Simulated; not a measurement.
A periodic model of amorphous Zr20O43La2:

```
CELL_PARAMETERS angstrom
      9.78379     0.16154    -0.10460
      0.16154     9.30064     0.21973
     -0.10460     0.21973     9.40207
ATOMIC_POSITIONS crystal
  Zr 0.59073 0.61786 0.37811
  Zr 0.02455 0.95793 0.87184
  Zr 0.74241 0.71037 0.73381
  Zr 0.48714 0.28364 0.16849
  Zr 0.65848 0.07132 0.91408
  Zr 0.40731 0.00105 0.40025
  Zr 0.34755 0.73243 0.62963
  Zr 0.34073 0.99544 0.03454
  Zr 0.19092 0.11963 0.62666
  Zr 0.10285 0.61469 0.83948
  Zr 0.27678 0.41952 0.48224
  Zr 0.81828 0.25601 0.27750
  Zr 0.06301 0.98477 0.26848
  Zr 0.87425 0.62014 0.09489
  Zr 0.23820 0.67947 0.21028
  Zr 0.57943 0.29127 0.53655
  Zr 0.50091 0.67403 0.98256
  Zr 0.33135 0.33019 0.86265
  Zr 0.09582 0.36303 0.11415
  Zr 0.79519 0.02403 0.56080
  O  0.34162 0.95525 0.60891
  O  0.28553 0.54179 0.74879
  O  0.70893 0.93016 0.75331
  O  0.86967 0.09220 0.92560
  O  0.40652 0.25586 0.38615
  O  0.93685 0.76608 0.91599
  O  0.10945 0.33300 0.57081
  O  0.92987 0.44595 0.26695
  O  0.66729 0.22844 0.74197
  O  0.02973 0.76328 0.26306
  O  0.99976 0.18895 0.18545
  O  0.59622 0.07405 0.48790
  O  0.46609 0.16181 0.93189
  O  0.15256 0.79853 0.73385
  O  0.93813 0.56613 0.72120
  O  0.71650 0.57592 0.56386
  O  0.62703 0.38575 0.31636
  O  0.53863 0.89688 0.99334
  O  0.28299 0.88827 0.25400
  O  0.21959 0.45501 0.27029
  O  0.27818 0.24320 0.08259
  O  0.12565 0.37548 0.88735
  O  0.10174 0.59294 0.06203
  O  0.46923 0.49259 0.52583
  O  0.75460 0.67274 0.26567
  O  0.85309 0.81455 0.56701
  O  0.52059 0.70099 0.76045
  O  0.70874 0.64241 0.95477
  O  0.68121 0.20446 0.11617
  O  0.11717 0.97041 0.06223
  O  0.45603 0.44544 0.99200
  O  0.79631 0.25912 0.50209
  O  0.36328 0.26172 0.65583
  O  0.21672 0.07839 0.84221
  O  0.87137 0.03492 0.35641
  O  0.45261 0.62875 0.20672
  O  0.18601 0.07410 0.41423
  O  0.89840 0.42943 0.00249
  O  0.48601 0.79161 0.45519
  O  0.46433 0.06665 0.20060
  O  0.22771 0.64362 0.46383
  O  0.30563 0.76392 0.00017
  O  0.98578 0.07552 0.67153
  La 0.89737 0.31761 0.76967
  La 0.94777 0.61383 0.45774
```

Methods: PBE, scalar-relativistic without spin-orbit coupling; r2SCAN, scalar-relativistic without spin-orbit coupling; HSE06, scalar-relativistic without spin-orbit coupling. Neutral PBE cell, which sets geometry, pressure and energy: sampling: a 2×2×2 Γ-centred mesh; Fermi-Dirac width 0.02 eV; no spin polarisation. Exact exchange is cut at the faces of this 9 Å cell, which leaves hybrid gaps a finite-size error.

Preparation: random packing, a CHGNet melt and quench, and a DFT relaxation. O atoms were pushed apart during the dynamics, to hinder bonds among them. The hot cell started wider than the set density and was brought back towards it in steps. It is the lowest in DFT energy of 2 quenches. It is a model cell: composition and starting density were chosen by hand, and all elements were melted together. No dispersion term was used. The quench was far faster than any real one, so the model tends to hold more defects than a real film. A cell of this size samples the disorder only roughly. Volume and shape were free in the relaxation.

### Question
Give the pressure, the energy against reference phases and the spacing of the highest filled and lowest empty levels.

### Answer

```yaml
Pressure on a 2×2×2 Γ-centred mesh: -0.01 GPa
Largest force and stress component on that mesh (the relaxation ran on the zone centre alone): 0.09 eV/Å and 0.0 GPa
Energy relative to monoclinic ZrO2 + hexagonal La2O3 (lowest mix at this level among the phases computed, not always the ambient ones): 0.119 eV/atom
Level gap on a 2×2×2 Γ-centred mesh (PBE): 3.64 eV
Level gap at the zone centre (PBE): 3.71 eV
Level gap at the zone centre (r2SCAN): 4.17 eV
Level gap at the zone centre (HSE06): 5.24 eV
Distance between the nearest levels spread over more than a fifth of the atoms or a third of the atoms of their main element (six at least) (PBE, zone centre): 3.86 eV
```

### Question
At PBE and the zone centre, how localised are the states just below and above the Fermi level (participation number: the atoms over which a state spreads)?

### Answer
The highest filled state is spread over 5.6 atoms' worth, largest on O58, with weights by element (charge in smoothed Voronoi cells) O 0.93, Zr 0.04, La 0.02. The lowest empty state is spread over 21.0 atoms' worth, largest on Zr9, with weights by element (charge in smoothed Voronoi cells) Zr 0.58, O 0.36, La 0.06.

At PBE the levels at the filled edge of the gap are localised (band-tail or defect states).

Neighbours within Zr-Zr 3.41 Å, Zr-O 2.76 Å, Zr-La 3.69 Å, O-O 1.58 Å, O-La 3.00 Å, La-La 3.96 Å count as bonded. Two cations that share two anions don't count as bonded, nor two that share one unless they lie closer than Zr-Zr 3.32 Å, Zr-La 3.58 Å, La-La 3.85 Å.

Added carriers, by the program with PBE, scalar-relativistic without spin-orbit coupling on the zone centre alone. Charged cells keep the cell fixed and stand in a uniform background, with no image correction, at a width of 0.01 eV; where the count is odd the moment is locked at 1 μB, unless the neutral cell bore moments. Each starts from the undistorted neutral geometry alone. PBE's self-interaction favours spread-out carriers, so it can miss traps that a hybrid finds.

### Question
What happens at PBE when the cell takes an extra electron and the atoms relax?

### Answer
Relaxation lowers the charged cell by 0.19 eV. The largest moves are O27 0.16 Å, O54 0.10 Å, O36 0.09 Å, Zr2 0.09 Å. The level that holds the added charge spreads over 11.5 atoms' worth, most on Zr9 (weight 0.24): a partly localised carrier. No bond crosses its cut-off with a change of over 0.15 Å (metal-metal contacts aside). Made neutral again at that geometry, the cell lies +0.34 eV from the neutral start.

### Question
What happens at PBE when the cell takes a hole and the atoms relax?

### Answer
Relaxation lowers the charged cell by 0.36 eV. The largest moves are O58 0.70 Å, La64 0.26 Å, Zr14 0.22 Å, O28 0.20 Å. The level that was emptied spreads over 2.8 atoms' worth, most on O58 (weight 0.46): a localised (trapped) carrier, which neighbours of that atom can share. Bonds broken: O58-La64. Bonds formed: Zr10-O62, Zr12-O58. Made neutral again at that geometry, the cell lies +1.38 eV from the neutral start.
